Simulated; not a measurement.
Consider Al vacancy in zinc-blende AlSb, charge state -3. The step: a nearby Al atom hops onto the vacant site; the atom moves 4.24 Å along (0.00, 0.48, -0.48) of the unit cell; the moving atom starts with neighbours Sb at 2.67, Sb at 2.71, 2 Sb at 2.73 Å and ends with Sb at 2.67, Sb at 2.71, 2 Sb at 2.73 Å. A PBE band (plane-wave PAW, one k-point at (0.250, 0.250, 0.250), 64 host sites, 100 SCF runs with any check of the saddle's order, static, no finite-size correction) gives a forward barrier of 1.53 eV. The saddle point's order was not checked. The charge state is imposed; whether it is stable for some Fermi level was not computed. Forms of the defect that were not tried may lie lower.

Single points at the band's start and saddle point can refine it. Rough cost of one point, in units of the band's mean SCF on the same machine:

```csv
Level,Cost of one point
"PBE, a 2×2×2 k-point mesh shifted by half a step",about 5
"r2SCAN at 500 eV, one k-point at (0.250, 0.250, 0.250)",under 2
```

Problem. Which of these move the barrier by more than 0.1 eV, and how far does each move it?

Solution. PBE, a 2×2×2 k-point mesh shifted by half a step: -0.01 eV; r2SCAN at 500 eV, one k-point at (0.250, 0.250, 0.250): +0.21 eV. Each functional is compared with PBE at the same k-points.

The program is a code for electronic structure.
